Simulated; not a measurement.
A junction of GaP and GaAs (zinc blende or diamond type) with the (001) plane, the lattice of GaP, plain interfaces has a valence offset of +0.60 eV and a conduction offset of -0.51 eV (GaAs less GaP; cell of 6/6 layers).

Plane-wave PAW runs of the program at 420 eV without spin–orbit coupling: superlattices relaxed at PBE give the line-up of the potential, and HSE06 the edges of the strained bulks, on coarser meshes and at the points of PBE's edges. Conduction edges are the lowest valleys, and lattices are PBE's, which mostly lie over measured ones. Materials are held in the type named, stable or not.

The pair is picked from cases where an offset moves by 0.05 eV or more; larger jumps than 0.2 eV per 1 % of strain, or 0.6 eV, are left out as doubtful line-ups.

How do they change on going to the (110) plane (cell of 6/6 layers)?

The valence offset moves by +0.10 eV to +0.70 eV, and the conduction offset stays within 0.05 eV, at -0.47 eV.
